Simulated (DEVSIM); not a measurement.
Structure: Al/Ta2O5/n-In0.53Ga0.47As capacitor, at 300 K.

Layer 1 from the left is Ta2O5, thickness (nm) 3.50. Layer 2 from the left is In0.53Ga0.47As, thickness (nm) 2300, Nd (cm⁻³) 3e15.

Metal gate on the left, work function 4.1 eV. Fixed charge at the semiconductor interface 2.9e10 cm⁻² (in units of +e); no interface traps.

This is a model device: material constants are rounded textbook-type values typed into the input, and sizes, dopings and lifetimes were drawn at random. Values at 300 K.

Ta2O5: gap (eV) 4.4, affinity (eV) 3.3, permittivity 24. In0.53Ga0.47As: gap (eV) 0.74, affinity (eV) 4.51, permittivity 13.9, Nc (cm⁻³) 2.1e17, Nv (cm⁻³) 7.7e18.

Model (solved in DEVSIM): 1D Poisson equation in equilibrium, Boltzmann statistics, complete ionisation; no quantum confinement or tunnelling. Metal contacts follow the ideal Schottky-Mott rule: no Fermi-level pinning, no interface dipoles.

What does the simulation give for the flat-band voltage, the threshold voltage (band bending 2φF)?

flat-band voltage -0.52 V; threshold voltage (band bending 2φF) -0.95 V.
